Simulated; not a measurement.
System: Si (P6₃/mmc, No. 194, 4 atoms in the cell; start mp-165; another form than the element's usual one). Method: HSE06 (PAW).

Numerical settings: plane-wave cutoff 460 eV, 9×9×4 k mesh (along the axes of the cell as run), Fermi–Dirac smearing 0.01 eV, scalar-relativistic PAW data made under PBE.

Cell (relaxed with PBEsol):

```yaml
crystal:
  lattice:
    - [3.82469, 0.00000, 0.00000]
    - [-1.91235, 3.31228, 0.00000]
    - [0.00000, 0.00000, 6.32397]
  atoms:
    - { symbol: Si, position: [0.33333, 0.66667, 0.06300] }
    - { symbol: Si, position: [0.66667, 0.33333, 0.93700] }
    - { symbol: Si, position: [0.66667, 0.33333, 0.56300] }
    - { symbol: Si, position: [0.33333, 0.66667, 0.43700] }
```

### Question
Give the computed band gap and smallest direct gap on the k points sampled.

### Answer

* **band gap**: 0.95 eV (indirect)
* **smallest direct gap on the k points sampled**: 1.70 eV

Note: cell and atoms aren't relaxed at this level (pressure 0.4 GPa).

Static lattice: no zero-point or thermal effects.

Cost on a shared machine: around 100 core-seconds (rough).

A start named mp-… is a Materials Project structure, which need not be a measured phase.
